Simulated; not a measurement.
A user runs the unnamed code on HfO₂ (Fm-3m, 3 atoms in the cell) and asks whether the run is sound. The aim is a self-consistent single point with DFT, PBE, plane waves, PAW files.

Cell that was meant: a = 3.5867 Å, b = 3.5867 Å, c = 3.5867 Å, α = 60.00°, β = 60.00°, γ = 60.00°.

Part of the input:

Unnamed-code input:
```yaml
    - { symbol: O, position_ang: [3.80431350, 3.80431350, 3.80431350] }
    - { symbol: O, position_ang: [1.26810450, 1.26810450, 1.26810450] }
basis:
  ecutwfc: 145.0
kpoints:
  mp_grid:
    grid: [6, 6, 6]
```

Output (repeated stretches shortened):

```
   [... lines left out ...]
Symmetry: 48 space group operations
Space group: Fm-3m (ITA 225), of the structure as read, at distance tolerance 3.2e-5 Å
k-points: 16 of 216
Initial density: superposition of atomic densities (chi_scale 0.1, normalization cell, long waves kept (reshape's long-wave potential 0.00 eV rms))
Initial wavefunctions: pseudopotential atomic-orbital guess
Eigensolver: davidson
Functional: x = pbe(κ = 0.804, μ = 0.2195149727645171), c = pbe(β = 0.06672455060314922)
SCF iter   1: F=—  HF=-16803.979001 eV  |F-HF|=—  |Δ(HF+E_count)|=         —  Δρ=3.93e-1  dr2=2.27e1  ethr=3.10e-3  ⟨swp⟩=3.5  Hψ=1163  notcnv=0  defer=31
all-band conjugate gradients solve this SCF's bands
   [... lines left out ...]
SCF iter   8: F=—  HF=-16792.928083 eV  |F-HF|=—  |Δ(HF+E_count)|=   5.26e-8  Δρ=7.23e-5  dr2=7.85e-7  ethr=4.00e-9  ⟨swp⟩=1.1  Hψ=370  notcnv=0  defer=1
SCF iter   9: F=—  HF=-16792.928083 eV  |F-HF|=—  |Δ(HF+E_count)|=   6.65e-8  Δρ=2.71e-5  dr2=1.11e-7  ethr=2.07e-9  ⟨swp⟩=1.9  Hψ=398  notcnv=0  defer=1
SCF iter  10: F=-16792.928083 eV  HF=-16792.928083 eV  |F-HF|=3.90e-9  |Δ(HF+E_count)|=   1.28e-8  Δρ=6.55e-6  dr2=8.50e-9  ethr=2.63e-10  ⟨swp⟩=5.4  Hψ=1210  notcnv=0
SCF 1 converged in 10 iterations: F = -16792.928083 eV  dr2 = 8.50e-9
Free energy (F): -16792.928083 eV
Internal energy: -16792.928083 eV  (E = F + TS)
E sigma→0 (E₀):  -16792.928083 eV
Fermi energy:    16.922339 eV
--- Forces (eV/Å), atoms counted from 1 ---
  atom   1  Hf     0.00000000    -0.00000000     0.00000000
   [... zero for the other atoms too ...]
--- Stress (GPa, compression-positive) ---
       86.446795      -0.000000       0.000000
       -0.000000      86.446795       0.000000
       -0.000000      -0.000000      86.446795
  P = ⅓ Tr σ = 86.4468 GPa (864.468 kbar)
  The stress holds the Pulay correction. Without it, at fixed plane waves, as pw.x and ABINIT print it: P = -942.6791 GPa
```

Question: Is anything amiss in this input, and did it matter?

Answer: The run is not sound. The fault is a plane-wave cutoff far too low for these potentials: `ecutwfc` without a unit is read in eV, so 145.0 means 145 eV, against 30.9 Ry (420 eV) in the sound input. The error of an incomplete plane-wave basis or grid does not cancel at such settings. To fix it, restore the cutoff that the potentials need and check convergence. The run converged in 10 iterations without an error; against the sound input the free energy goes up by 23.1 eV/atom, the pressure goes from 3.85 to 86.45 GPa and the gap on the mesh goes from 3.784 to 2.057 eV. The full log also holds (shortened here): “WARN: iter 1: σ=0 fill of 19 bands saw a band overlap (occupied 19.6030 eV > unoccupied 18.7735 eV) — on an unconverged iterate often a transient of an (band_overlap_at_count)”. At a fixed set of plane waves, without the program's Pulay estimate, the pressure is -942.68 GPa against 3.28 GPa.

The sound input it was made from differs as follows (other fixes are possible):
```diff
-  ecutwfc: 145.0
+  ecutwfc: 30.9 Ry
```

With that input, the run converged in 8 iterations: free energy E − TS (on the zero of these files) -16862.2507 eV; top of the valence band (on the code's own zero) 14.80 eV; gap on the k-point mesh 3.78 eV; pressure 3.85 GPa (DFT, PBE, plane waves, PAW files).

On the sound input: the starting cell comes from a database of computed structures (which also holds hypothetical and non-ambient phases and stackings), without a prior relaxation at this level. Its lattice was rescaled by a random factor within 2.5 % of one. Spin-orbit coupling is off. With a pressure of about 4 GPa the cell is away from its equilibrium volume at this level. The unnamed code's pressure includes its estimate of the finite-basis (Pulay) stress. Without the estimate this run gives 3.28 GPa.
